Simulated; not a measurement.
System: rutile NiF₂. Method: rVV10 (plane waves, PAW).

Numerical settings: plane-wave cutoff 520 eV, 8×8×12 k mesh (along the axes of the cell as run), Fermi–Dirac smearing 0.01 eV, spin-polarised with parallel moments, scalar-relativistic PAW data made under PBE.

The volume scan:

| V (Å³/atom) | E − E_lowest (meV/atom) | P (GPa) |
|---|---|---|
| 11.009 | 7.13 | 5.17 |
| 11.238 | 1.72 | 2.44 |
| 11.468 | 0.00 | 0.00 |
| 11.697 | 1.57 | -2.16 |
| 11.926 | 6.06 | -4.08 |

Question: Estimate the bulk modulus from the pressures at 11.238 and 11.697 Å³/atom, and compare it with a fit to all energies.

Answer: B = −V dP/dV. Between V = 11.238 and 11.697 Å³/atom, dP/dV = (-2.16 − (2.44))/(11.697 − 11.238) = -10.0 GPa per Å³/atom; at the midpoint 11.467 Å³/atom this gives B ≈ 115 GPa. The third-order Birch–Murnaghan fit gives V0 = 11.468 Å³/atom, B0 = 115 GPa, B′ = 4.9, which lies within 1 % of that estimate.

Shape and atoms are relaxed at each volume.

Note: the magnetic order was assumed, not searched for or taken from measurement; without U or exact exchange, gaps and moments of open d shells tend to come out too small; the bulk modulus comes from volumes at which shape and atoms were relaxed.

Static lattice: no zero-point or thermal effects.

The result took very roughly 19 core-minutes.
